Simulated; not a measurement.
Structure of amorphous Si₂₄O₄₉Li₂ (periodic cell): The frame is taken from the quench, at a set temperature of 300 K (mean kinetic temperature of the stretch 312 K), run with the CHGNet potential and a short-range wall. O atoms were pushed apart under 1.9 Å during the dynamics, to hinder bonds among them. The volume is set by the preparation, not predicted. It is a model cell: composition and starting density were chosen by hand, and all elements were melted together. The stretch lasted under a few ps.

```xyz
75
Lattice="10.3585 0.0000 0.0000 0.0000 10.3585 0.0000 0.0000 0.0000 10.3585" Properties=species:S:1:pos:R:3 pbc="T T T"
Si     1.8573     1.4456     0.2836
Si     1.4211    10.2813     5.1137
Si     6.4572     2.6150     6.1384
Si     5.7226     0.0171     2.6528
Si     4.0883     7.2354    10.3449
Si     9.9855     6.0755     5.0489
Si     4.4308     0.0777     5.3647
Si     5.2718     4.6756     0.2850
Si     7.6726     5.1642     1.9325
Si     5.9918     7.5220     2.6518
Si     7.7806     2.3349     3.4299
Si     2.6883     4.1164     1.0150
Si     5.3157     2.2777     8.6422
Si     0.2158     5.7306     2.1981
Si    10.1176     9.4310     7.6765
Si     0.0561     0.8153     2.6580
Si     2.3018     5.9068     6.7799
Si     7.3526     5.5652     6.5953
Si     4.2511    10.1379    10.1844
Si     1.3531     7.4318     9.1508
Si     4.9590     7.3114     5.6598
Si     2.5790     3.3483     8.4829
Si     0.1396     8.3475     3.5224
Si     8.7677     7.1023     8.7291
O      4.1640     4.4325     1.5233
O      4.7322     5.8579     9.7073
O      0.1986    10.2490     6.2592
O      2.1857     4.3234     7.2215
O      6.7885     4.9965     0.6588
O      6.6354     1.2716     2.9455
O      4.5541    10.3107     3.7592
O      9.1349     8.1177     7.4217
O      0.0054     5.1877     3.7794
O      0.5856     7.2973     2.3376
O      1.6041     2.1016     9.1293
O      9.1491     1.8372     2.8822
O      9.8736     9.6585     2.6975
O      3.9993     2.7966     7.9119
O      1.5378     8.9033     4.1993
O      5.5136     3.2343     9.9052
O      2.8806     0.3077     5.7396
O      7.7193     2.3346     5.1327
O      4.8039     8.9309     5.9733
O      9.3244     0.1498     8.5667
O      6.2877     6.8159     6.4867
O      1.0819     1.0478     3.9186
O      7.8571     5.7467     8.1952
O      6.5689     8.9946     2.5303
O      4.3717     8.6305     9.5250
O      5.1207     0.0944     1.1577
O      0.0307     6.5687     9.1893
O      1.5330     4.9493     1.6705
O      4.9725     0.7478     9.0206
O      8.0672     7.7126    10.0641
O      9.2857     5.1888     1.3736
O      7.2790     6.4991     2.7251
O      0.5736     1.1843     1.2136
O      2.7498     4.3144     9.7440
O      1.0977     8.9233     8.5542
O      2.4199     7.2858     0.0864
O      0.9252     6.2479     6.0217
O      8.6627     5.4422     5.6656
O      5.2616     1.5263     5.8653
O      2.5875     2.5395     1.2757
O      3.7232     6.3879     6.0522
O      6.7334     2.2648     7.7430
O      4.9067     7.4161     1.4181
O      2.4483     6.8114     8.0737
O      2.6834     0.0730     0.1718
O      6.3351     4.3122     6.2709
O      7.4280     3.7836     2.8186
O      9.5770     7.5588     4.6025
O      5.0802     7.2639     4.0240
Li     8.4871     1.6627     8.3147
Li     8.4031     9.3628     0.0267
```

Computed with PBE, scalar-relativistic without spin-orbit coupling (plane waves to 420 eV, PAW). Sampling: the zone centre alone; Fermi-Dirac width 0.02 eV; no spin polarisation.

Task: What static pressure (without the ions' kinetic part) does the frame have on this sampling and cutoff?

Result: 0.91 GPa

Task: Which atoms bear the largest forces, and how large is the r.m.s. force component?

Result: Si20 (3.10 eV/Å along [0.99, -0.07, -0.14]), Si9 (3.06 eV/Å along [0.89, -0.43, 0.12]), O25 (2.70 eV/Å along [0.89, 0.46, -0.01]), Si10 (2.56 eV/Å along [-0.74, -0.60, 0.32]), Si18 (2.51 eV/Å along [-0.49, 0.32, 0.81]), Si16 (2.27 eV/Å along [-0.25, 0.56, 0.79]), O51 (2.26 eV/Å along [-0.98, -0.19, 0.02]), O70 (2.23 eV/Å along [-0.01, -0.98, -0.18]). The r.m.s. component is 0.86 eV/Å.
